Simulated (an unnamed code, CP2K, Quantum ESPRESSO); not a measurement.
# KCaCl3 (Cm, 5 atoms in the cell) computed with different codes at matched settings

Relaxation of cell and atoms.

```yaml
crystal:
  lattice:
    - [3.82287, -3.82431, 0.00000]
    - [3.82287, 3.82431, 0.00000]
    - [-0.00053, 0.00000, 5.40652]
  atoms:
    - { symbol: K, position: [0.99805, 0.99805, 0.99998] }
    - { symbol: Ca, position: [0.49789, 0.49789, 0.48521] }
    - { symbol: Cl, position: [0.49552, 0.99942, 0.48278] }
    - { symbol: Cl, position: [0.99942, 0.49552, 0.48278] }
    - { symbol: Cl, position: [0.50729, 0.50729, 0.98514] }
```

Shared settings, as the unnamed code writes them: kpoints.mp_grid.grid = 3 3 3; scf.occupations.method = fixed. Potentials and cutoffs stand in the table.

| code | model | final volume (Å³/atom) | gap on the mesh (eV) | cutoff |
|---|---|---|---|---|
| unnamed code | PBEsol, PAW files made with PBE | 30.40 | 4.987 | default |
| CP2K | PBEsol, GPW, DZVP-MOLOPT-SR-GTH basis, GTH-PBE potentials (GTH_POTENTIALS) | 30.77 | 4.904 | grid 500 Ry |
| Quantum ESPRESSO | PBEsol, GBRV 1.5 ultrasoft (PBESOL) pseudopotentials | 29.66 | 4.916 | 40 Ry |

Gaps are read on the mesh.

The spread over the programs that give each value: final volume within 1.11 Å³/atom; gap on the mesh within 0.083 eV. The runs did not end in the same structure: Quantum ESPRESSO stopped close to the nearly cubic perovskite start (K at z = 1.00), while in the unnamed code and CP2K the atoms moved on to a more distorted structure (K at z = 1.09 and 1.08). So the spread is not a measure of the codes or potentials alone.

CP2K uses small atom-centred bases, whose incompleteness enters pressures, forces and empty levels differently from a plane-wave cutoff. The programs treat the finite-basis stress differently while the cell relaxes: the unnamed code adds an estimate of it.

The starting cell comes from a database of computed structures (which also holds hypothetical and non-ambient phases and stackings), without a prior relaxation at this level.

Left out of this page: SIESTA (failed or unconverged).

Keys are those of the unnamed code.
